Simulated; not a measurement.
Start of a relaxation of fcc Al (0 0 1) on zinc-blende AlAs (0 0 1) (film strained to the substrate, started from cuts of the bulks and a machine-learned relaxation; slabs Al5As6 and Al12, which can lie off the formulas), prepared with a machine-learned potential:

```xyz
23
Lattice="4.0507 0.0000 0.0004 0.0000 4.0507 -0.0038 1.6909 1.9979 28.5405" Properties=species:S:1:pos:R:3 pbc="T T T"
Al     4.0512     4.0476     5.2919
Al     2.0246     2.0197     2.4270
Al     4.0523     4.0388    11.0708
Al     2.0224     2.0191     8.1816
Al     2.0407     1.9856    13.9411
As     4.0496     2.0212     3.8575
As     2.0354     4.0456     0.9721
As     4.0477     2.0113     9.6298
As     2.0257     4.0444     6.7339
As     4.0406     2.2335    15.3742
As     2.0232     4.0300    12.5153
Al     4.7134     2.9498    19.4296
Al     2.7049     5.0448    19.3648
Al     2.7078     3.0342    17.4369
Al     4.7426     4.9410    17.3674
Al     4.7489     3.0024    23.4600
Al     2.6806     5.0474    23.4378
Al     2.7126     3.0324    21.4258
Al     4.7219     5.0133    21.4235
Al     4.7807     3.0123    27.4596
Al     2.6454     5.0430    27.4541
Al     2.7413     3.0099    25.4820
Al     4.6901     5.0423    25.4782
```

Method: PBE (plane waves to 420 eV, PAW). Spin–orbit coupling is left out; the runs are not spin-polarised. Its k-point mesh 8×8×1, Fermi–Dirac width 0.05 eV.

Held fixed: cell quantities a, b, gamma; free forces relaxed under 0.04 eV/Å.

### Question
What does it relax into, and how much energy is released?

### Answer
The energy falls by 0.183 eV, and the end has space group P1.

```xyz
23
Lattice="4.0505 0.0007 0.0434 0.0007 4.0488 -0.1253 1.9935 1.1414 28.4362" Properties=species:S:1:pos:R:3 pbc="T T T"
Al     4.5148     3.7719     5.2142
Al     2.5204     1.6340     2.3868
Al     4.4549     3.9525    10.9392
Al     2.4613     1.8374     8.1182
Al     2.4334     2.0182    13.8483
As     4.5296     1.7027     3.8399
As     2.5411     3.6155     0.8069
As     4.4714     1.8836     9.5713
As     2.4736     3.8175     6.6236
As     4.4358     2.0705    15.3777
As     2.4146     3.9973    12.3533
Al     4.6821     2.1868    19.3453
Al     2.6815     4.2092    19.1655
Al     2.6711     2.1289    17.4231
Al     4.7252     4.1438    17.0641
Al     4.6255     2.3178    23.3766
Al     2.6062     4.3381    23.2854
Al     2.6212     2.2595    21.3329
Al     4.6418     4.2840    21.2513
Al     4.5842     2.4495    27.2673
Al     2.5362     4.4648    27.4858
Al     2.5827     2.3745    25.4482
Al     4.6098     4.4124    25.3027
```
